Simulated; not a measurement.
**CsPbCl3 under a change: biaxial strain +3.97 %, plane normal [111], relaxed out of plane**

Start from CsPbCl3 in the cubic perovskite structure (space group Pm-3m, No. 221; a = 5.736 Å). Axes: x, y, z lie along the cube axes.

Now apply this change: biaxial strain +3.97 %, plane normal [111], relaxed out of plane (Cartesian); in-plane vectors clamped, the third vector and the atoms free.

Calculations: PBE, no spin-orbit coupling. Settings: 6×6×6 k-points, 0.05 eV Fermi–Dirac smearing.

The volume per atom goes up by 1.12 Å³ (37.74 Å³ → 38.86 Å³) and the shortest interatomic distance goes up by 0.033 Å, from 2.868 Å to 2.901 Å. The energy increases by 8.8 meV/atom and the pressure (mean of the normal stresses, compression positive) goes from zero to -0.63 GPa. The band gap shrinks by 0.10 eV to 2.11 eV and the gap character is direct at T. The electron mass amounts to 0.26 mₑ out of plane, 0.35 mₑ in plane (at R) and the valley order (the lowest conduction-band minima on the path, energy above the VBM, named in the base's zone) becomes R along [111] 2.11 eV; M along [110] 2.70 eV; Γ 3.84 eV (base: R along ⟨111⟩ 2.21 eV; Γ 3.67 eV). The out-of-plane strain is -4.75 % and the ratio −ε⊥/ε∥ is 1.20. The mean in-plane stress (compression positive) comes out as -0.9 GPa.

Final structure (turned so that z lies along the plane normal):

```
CELL_PARAMETERS angstrom
      8.43339     0.00000     0.00000
      4.21670     7.30353     0.00000
      4.21670    -2.43451     3.15418
ATOMIC_POSITIONS crystal
  Cs 0.00000 0.00000 0.00000
  Pb 0.00000 0.50000 0.50000
  Cl 0.00000 0.50000 0.00000
  Cl 0.50000 0.50000 0.00000
  Cl 0.50000 0.00000 0.00000
```

Spin-orbit coupling, missing from the scalar runs, can matter with Pb. Masses are band curvatures over ±0.01 Å⁻¹ around the edge. Stability against distortions was not tested. Many cubic perovskites are stable only at high temperature; tilts and polar distortions were not tested. This is not the structure that CsPbCl3 has at room temperature and ambient pressure. Labels are those of the standard path for the cell's own space group.
